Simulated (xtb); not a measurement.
xtb 6.7.1, GFN1-xTB: hexafluoroisopropanol triplet (OC(C(F)(F)F)C(F)(F)F), charge 0, multiplicity 3, 12 atoms. The geometry is a generated start, not checked to be a minimum at this level.

| Item | Value |
|---|---|
| method | GFN1-xTB |
| --acc | 1 (default) |
| --etemp (K) | 300 (default) |
| detailed input (--input) | none: ANC optimiser, Lindh (1995) Hessian, microcycle=20, maxdispl=1.0, hlow=0.01 (default) |
| basis functions | 44 |
| valence electrons | 62 |

```xyz
12

O      0.0206     1.6451    -0.0282
C      0.0295     0.3083    -0.3934
C      1.3618    -0.2877     0.1077
F      2.3907     0.3378    -0.4592
F      1.5049    -0.1960     1.4229
F      1.4585    -1.5805    -0.2221
C     -1.1797    -0.4480     0.2006
F     -1.2642    -1.7005    -0.2431
F     -2.3034     0.1836    -0.1844
F     -1.1868    -0.4768     1.5277
H     -0.8310     2.0575    -0.2413
H     -0.0008     0.1572    -1.4873
```

Charge 0 and multiplicity 3 are set for this test and not shown to be the ground state. GFN-xTB has no spin term: --uhf 2 sets the occupations alone.

The structure is relaxed from this start with --opt LEVEL for the levels crude, sloppy, loose, lax, normal, tight, vtight, extreme, once each. Up to the end of the extreme run atoms move by at most 1.8 Å along an axis.

Problem. Which level is enough to come within 5 meV of the tightest end point?

Solution. normal: 96 cycles against 152, ending 1.7 meV above.

```json
[
 {"level": "crude", "cycles": "22", "energy above the extreme run (meV)": "120", "gradient norm (eV/Å)": "0.31"},
 {"level": "sloppy", "cycles": "31", "energy above the extreme run (meV)": "93", "gradient norm (eV/Å)": "0.17"},
 {"level": "loose", "cycles": "31", "energy above the extreme run (meV)": "93", "gradient norm (eV/Å)": "0.17"},
 {"level": "lax", "cycles": "66", "energy above the extreme run (meV)": "9.9", "gradient norm (eV/Å)": "0.11"},
 {"level": "normal", "cycles": "96", "energy above the extreme run (meV)": "1.7", "gradient norm (eV/Å)": "0.033"},
 {"level": "tight", "cycles": "118", "energy above the extreme run (meV)": "0.27", "gradient norm (eV/Å)": "0.025"},
 {"level": "vtight", "cycles": "152", "energy above the extreme run (meV)": "under 0.01", "gradient norm (eV/Å)": "0.0015"},
 {"level": "extreme", "cycles": "152", "energy above the extreme run (meV)": "—", "gradient norm (eV/Å)": "0.0015"}
]
```
